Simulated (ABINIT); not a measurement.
## Worked example: self-consistent single point of YSF (P4/nmm, 6 atoms in the cell) in ABINIT

Method of the run: PBEsol, norm-conserving pseudopotentials (PseudoDojo nc-sr-04 PBEsol standard) (plane waves; ABINIT 10.0.3).

Input:

```
# YSF, PseudoDojo nc-sr-04 PBEsol standard
pp_dirpath "./"
pseudos "Y.upf, S.upf, F.upf"
acell 3*1.0 Angstrom
rprim
         3.7646890000    0.0000000000    0.0000000000
         0.0000000000    3.7646890000    0.0000000000
         0.0000000000    0.0000000000    6.8116510000
natom 6
ntypat 3
znucl 39 16 9
typat 1 1 2 2 3 3
xcart
         0.0000000000    3.5571155772    2.9249397458
         3.5571155772    0.0000000000    9.9472151008
         0.0000000000    3.5571155772    8.3098770043
         3.5571155772    0.0000000000    4.5622778423
         0.0000000000    0.0000000000    0.0000000000
         3.5571155772    3.5571155772    0.0000000000
ecut 42 Ha
occopt 1
nband 27
kptopt 1
ngkpt 6 6 4
nshiftk 1
shiftk 0 0 0
nstep 80
toldfe 1.0e-09
prtwf 0
prtden 0
enunit 1
```

Output (repeated stretches shortened):

```
 Symmetries : space group P4/n m m (#129); Bravais tP (primitive tetrag.)

 -outvars: echo values of preprocessed input variables --------
            acell      1.8897261329E+00  1.8897261329E+00  1.8897261329E+00 Bohr
             ecut      4.20000000E+01 Hartree
           enunit           1
              ixc     -116133
         kptrlatt        6    0    0      0    6    0      0    0    4
          kptrlen      4.26853871E+01
            natom           6
            nband          27
            ngfft          45      45      80
             nkpt          30
            nstep          80
             nsym          16
           ntypat           3
            rprim      3.7646890000E+00  0.0000000000E+00  0.0000000000E+00
                       0.0000000000E+00  3.7646890000E+00  0.0000000000E+00
                       0.0000000000E+00  0.0000000000E+00  6.8116510000E+00
          spgroup         129
           toldfe      1.00000000E-09 Hartree
            typat      1  1  2  2  3  3
             xred     -1.0924272389E-09  4.9999999891E-01  2.2722999901E-01
                       4.9999999891E-01 -1.0924272389E-09  7.7276999663E-01
                      -1.0924272389E-09  4.9999999891E-01  6.4556999718E-01
                       4.9999999891E-01 -1.0924272389E-09  3.5442999845E-01
                      -1.0924272389E-09 -1.0924272389E-09 -2.1828755470E-09
                       4.9999999891E-01  4.9999999891E-01 -2.1828755470E-09
            znucl       39.00000   16.00000    9.00000

== DATASET  1 ==================================================================

 Real(R)+Recip(G) space primitive vectors, cartesian coordinates (Bohr,Bohr^-1):
 R(1)=  7.1142312  0.0000000  0.0000000  G(1)=  0.1405633  0.0000000  0.0000000
 R(2)=  0.0000000  7.1142312  0.0000000  G(2)=  0.0000000  0.1405633  0.0000000
 R(3)=  0.0000000  0.0000000 12.8721549  G(3)=  0.0000000  0.0000000  0.0776871
 Unit cell volume ucvol=  6.5148918E+02 bohr^3
 Angles (23,13,12)=  9.00000000E+01  9.00000000E+01  9.00000000E+01 degrees

 getcut: wavevector=  0.0000  0.0000  0.0000  ngfft=  45  45  80
         ecut(hartree)=     42.000   => boxcut(ratio)=   2.12000

12 -116133 2 -1 1746                          pspcod,pspxc,lmax,lloc,mmax
     nproj     2     2     2

12 -116133 2 -1 1146                          pspcod,pspxc,lmax,lloc,mmax
     nproj     2     2     2

12 -116133 2 -1 832                           pspcod,pspxc,lmax,lloc,mmax
     nproj     2     2     1

   3.08779748E+03                                ecore*ucvol(ha*bohr**3)

_setup2: Arith. and geom. avg. npw (full set) are    8470.549    8470.539

--- !BeginCycle
solver: {iscf: 7, nstep: 80, nline: 4, wfoptalg: 0, }
tolerances: {toldfe: 1.00E-09, }
...

     iter   Etot(hartree)      deltaE(h)  residm     vres2
 ETOT  1  -152.94537673691    -1.529E+02 1.993E-01 6.798E+02
 ETOT  2  -153.13529647089    -1.899E-01 9.337E-03 3.265E+02
 ETOT  3  -153.21539280562    -8.010E-02 3.789E-03 5.934E+01
 ETOT  4  -153.22267092982    -7.278E-03 3.068E-03 3.505E+00
 ETOT  5  -153.22293135941    -2.604E-04 2.523E-03 1.927E-01
 ETOT  6  -153.22294433110    -1.297E-05 1.927E-03 6.157E-02
 ETOT  7  -153.22294626701    -1.936E-06 1.798E-03 1.990E-03
 ETOT  8  -153.22294632690    -5.989E-08 8.680E-04 1.171E-04
 ETOT  9  -153.22294633091    -4.015E-09 5.928E-04 1.262E-06
 ETOT 10  -153.22294633099    -8.174E-11 5.206E-04 3.910E-08
 ETOT 11  -153.22294633100    -5.798E-12 3.863E-04 7.971E-10

 At SCF step   11, etot is converged :
  for the second time, diff in etot=  5.798E-12 < toldfe=  1.000E-09

 Cartesian components of stress tensor (hartree/bohr^3)
  sigma(1 1)=  8.00058636E-05  sigma(3 2)=  0.00000000E+00
  sigma(2 2)=  8.00058636E-05  sigma(3 1)=  0.00000000E+00
  sigma(3 3)=  7.95581039E-05  sigma(2 1)=  0.00000000E+00

 ----iterations are completed or convergence reached----

 reduced coordinates (array xred) for    6 atoms
      -0.000000001092      0.499999998908      0.227229999009
       0.499999998908     -0.000000001092      0.772769996626
      -0.000000001092      0.499999998908      0.645569997180
       0.499999998908     -0.000000001092      0.354429998454
      -0.000000001092     -0.000000001092     -0.000000002183
       0.499999998908      0.499999998908     -0.000000002183
 cartesian forces (eV/Angstrom) at end:
    1      0.00000000000000    -0.00000000000000    -0.03337272776156
    2      0.00000000000000    -0.00000000000000     0.03337272776156
    3      0.00000000000000    -0.00000000000000    -0.12524795919633
    4      0.00000000000000    -0.00000000000000     0.12524795919633
    5     -0.00000000000000     0.00000000000000     0.00000000000000
    6      0.00000000000000    -0.00000000000000    -0.00000000000000
 frms,max,avg= 4.3205954E-02 1.2524796E-01   0.000E+00  0.000E+00  0.000E+00 e/A
 length scales=  1.889726132886  1.889726132886  1.889726132886 bohr
              =  1.000000000000  1.000000000000  1.000000000000 angstroms
 Fermi (or HOMO) energy (eV) =   7.06855   Average Vxc (eV)= -11.05494
 Eigenvalues (   eV  ) for nkpt=  30  k points:
 kpt#   1, nband= 27, wtk=  0.00694, kpt=  0.0000  0.0000  0.0000 (reduced coord)
 -34.77296  -34.75493  -17.42711  -16.30083  -14.74151  -14.72664  -14.72664  -14.67587
 -14.67587  -14.24879   -4.98472   -4.07097    0.71447    0.71447    1.12466    1.26100
   2.53776    2.53776    4.05691    5.38180    5.38180    6.83710    7.06855    7.06855
   8.27225   10.05985   10.75821
 prteigrs : prtvol=0 or 1, do not print more k-points.

--- !EnergyTerms
comment             : Components of total free energy in Hartree
kinetic             :  6.30402064945209E+01
hartree             :  3.20593499067331E+01
xc                  : -3.31325836445414E+01
Ewald energy        : -1.13656436002917E+02
psp_core            :  4.73959904777690E+00
local_psp           : -1.12581551290669E+02
non_local_psp       :  6.30846915809609E+00
total_energy        : -1.53222946331001E+02
total_energy_eV     : -4.16940840877304E+03
band_energy         : -1.17382101877539E+01
...

-Cartesian components of stress tensor (GPa)         [Pressure= -2.3495E+00 GPa]
- sigma(1 1)=  2.35385338E+00  sigma(3 2)=  0.00000000E+00
- sigma(2 2)=  2.35385338E+00  sigma(3 1)=  0.00000000E+00
- sigma(3 3)=  2.34067983E+00  sigma(2 1)=  0.00000000E+00

 Calculation completed.
```

The run converged in 11 iterations.

The starting cell comes from a database of computed structures (which also holds hypothetical and non-ambient phases and stackings), without a prior relaxation at this level. Its lattice was rescaled by a random factor within 2.5 % of one.

Cost on one core of a shared machine: roughly 7 min.
